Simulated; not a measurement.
Consider interstitial Li in LaNbO4 (C2/c), charge state +1. The step: a direct jump of one Li atom; the atom moves 3.23 Å along (-0.49, 0.15, -0.49) of the unit cell; the moving atom starts with neighbours 2 O at 2.04, O at 2.05, O at 2.06, O at 2.29, O at 2.32 Å and ends with 2 O at 2.04, O at 2.05, O at 2.06, O at 2.29, O at 2.32 Å. A PBE band (plane-wave PAW, the Γ point alone, 96 host sites, 33 SCF runs with any check of the saddle's order, static, no finite-size correction) gives a forward barrier of 1.33 eV. The saddle point's order was not checked, and it lies on a symmetry element of the cell, where a band can be held. The charge state is imposed; whether it is stable for some Fermi level was not computed. Sites that were not tried may lie lower.

Single points at the band's start and saddle point can refine it. Rough cost of one point, in units of the band's mean SCF on the same machine:

| Level | Cost of one point |
|---|---|
| PBE, a 2×2×2 k-point mesh shifted by half a step | about 10 |
| r2SCAN at 500 eV, the Γ point alone | about 3 |

Problem. Which of these move the barrier by more than 0.1 eV, and how far does each move it?

Solution. Not one does. PBE, a 2×2×2 k-point mesh shifted by half a step: -0.01 eV; r2SCAN at 500 eV, the Γ point alone: +0.04 eV. Each functional is compared with PBE at the same k-points.

The program is an electronic-structure code.
